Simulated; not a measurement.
Base system: BP in the zinc blende structure (space group F-43m, No. 216; a = 4.548 Å). Axes: x, y, z lie along the cube axes.

Level of theory: PBE, PAW, cutoff 420 eV, no spin-orbit coupling, earlier PAW set.

Modification: a pure shear with ε_yz = ε_zy = -0.0366; the atoms relax in the strained cell.

### Question
Predict the stress tensor and what it implies for the stiffness.

### Answer
Stress of the strained cell less that of the base (GPa, compression positive):
```
  -0.09    0.00    0.00
   0.00    1.01   13.57
   0.00   13.57    1.01
```

Then −Δσ/γ with γ = 2ε = -0.0732 gives secant stiffness values (nonlinear terms included at this strain): C44 ≈ 185 GPa.

As a check, the harmonic strain energy −½ V₀ Δσ:ε is 36 meV/atom; the computed energy rise is 36 meV/atom.

No phonon test of stability was made.
